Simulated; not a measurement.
# Effect of uniaxial strain ε_zz = −1.21 % on Ru

Start from Ru in the hcp (Mg type) structure (space group P6_3/mmc, No. 194; a = 2.692 Å, c = 4.246 Å). Axes: x lies along a and z along c of the hexagonal cell.

Now apply this change: uniaxial strain ε_zz = −1.21 %, all other strain components held at zero; the atoms relax in the strained cell.

Level of theory: Kohn–Sham DFT with the PBEsol functional, run with PAW and 420 eV plane waves, without spin-orbit coupling. Settings: 20×20×11 k-points, 0.05 eV Fermi–Dirac smearing.

Space group: P6_3/mmc (No. 194) (base P6_3/mmc (No. 194))
Shortest interatomic distance: 2.610 Å (base 2.631 Å)
Energy relative to the base (free energy F): +4.5 meV/atom
Pressure (mean of the normal stresses, compression positive): 4.6 GPa (base 0.0 GPa)
Band gap: zero (base zero)
Stress (xx, yy, zz, yz, xz, xy; compression positive): (2.4, 2.4, 9.1, 0.0, 0.0, 0.0) GPa (rough)

Final structure:

```
Ru
1.0
    2.69188     0.00000     0.00000
   -1.34594     2.33123     0.00000
    0.00000     0.00000     4.19429
Ru
2
Direct
  0.33333   0.66667   0.75000
  0.66667   0.33333   0.25000
```

Without a gap, meshes like the base's 20×20×11 leave anisotropic stresses uncertain by several tenths of a GPa, and small strain energies with them. No phonon test of stability was made. The final runs are not spin-polarised.
